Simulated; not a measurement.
Starting structure for the (10-11) surface of hcp Cd in its 1x1 cell, outermost plane spacing 0.40 Å in the ideal cut.

```
CELL_PARAMETERS angstrom
      3.03503     0.00000     0.00000
     -1.51751     6.28827     0.00000
      0.00000     0.00000    26.00000
ATOMIC_POSITIONS crystal
  Cd 0.83860 0.67720 0.30867
  Cd 0.57404 0.14808 0.32398
  Cd 0.25125 0.50249 0.40051
  Cd 0.98669 0.97337 0.41582
  Cd 0.66389 0.32778 0.49235
  Cd 0.39933 0.79866 0.50765
  Cd 0.07653 0.15306 0.58418
  Cd 0.81197 0.62395 0.59949
  Cd 0.48918 0.97835 0.67602
  Cd 0.22462 0.44923 0.69133
```

Calculation: PBE (plane waves to 420 eV, PAW).

Slab: 10 atoms, 9.9 Å thick at the start (thin: gaps and levels are the slab's own); k 13x6x1, smearing 0.1 eV, dipole-corrected; all atoms relaxed; held to the part of the start's symmetry that mesh and held atoms allow; no spin, no spin-orbit, no U.

Which atoms move most when this structure relaxes, how far, and what energy is gained?

the energy falls by 0.26 eV. Moves over a fifth of the largest (Å, atoms counted from 1):

```csv
atom,Δx,Δy,Δz
Cd1,0.00,1.01,-0.41
Cd10,0.00,-1.01,0.41
Cd3,0.00,0.63,-0.48
Cd8,0.00,-0.63,0.48
Cd2,0.00,0.43,0.41
Cd9,0.00,-0.43,-0.41
Cd5,0.00,0.31,-0.46
Cd6,0.00,-0.31,0.46
Cd4,0.00,0.03,0.47
Cd7,0.00,-0.03,-0.47
```

Even the middle atoms (Cd5 and Cd6) move by over half an ångström: the whole thin slab leaves the hcp stacking, so these moves and the energy gained are the thin slab's own, not those of a surface on a thick hcp crystal.

Path of the relaxation:

```
step  E − E_final (eV)  largest force component (eV/Å)
----  ----------------  ------------------------------
1                0.255                           0.213
2                0.160                           0.112
4                0.066                           0.043
5                0.032                           0.049
6                0.010                           0.021
7                0.006                           0.029
10               0.000                           0.018
11               0.000                           0.011
```
